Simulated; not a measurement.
Surface: beta-cristobalite SiO2(100) with geminal silanols, 2x2 cell, lowest Si atoms H-capped and held; cell 10.3 x 10.3 Å; in-plane lattice constant set by hand; about 5 Å thick over its heavy atoms, 20 atoms held. Method: PBE-D3(BJ) (plane waves to 420 eV, PAW). k mesh 1 x 1 x 1. Some slab states, those with an expected open shell, are spin-polarised and the others are not. Results hold for this slab, coverage and mesh. No zero-point or entropy terms are included. Relaxed states are local minima reached from one prepared geometry each.

One O a cell is brought to beta-cristobalite SiO2(100) with geminal silanols. Relaxed result near the molecule:

```
atom   x (Å)   y (Å)  z (Å)
-----  -----  ------  -----
O(36)  1.608  10.191  6.500
H(37)  1.638   9.269  6.840
O(40)  1.418   5.258  6.710
H(41)  1.208   4.934  7.600
O(50)  4.051   5.894  6.770
H(51)  3.124   5.599  6.614
O(a0)  1.898   7.540  7.729
```

Question: What is the adsorption energy against the free O and the slab before, and how much of it is dispersion?

Answer: -0.33 eV (negative: bound); the D3 term gives -0.09 eV of it, the free O being spin-polarised. Hydrogen-bond contacts: O(a0)...H(37) 1.96 Å.

The cristobalite slab is an idealised model of a hydroxylated silica surface, not a relaxed bulk phase.
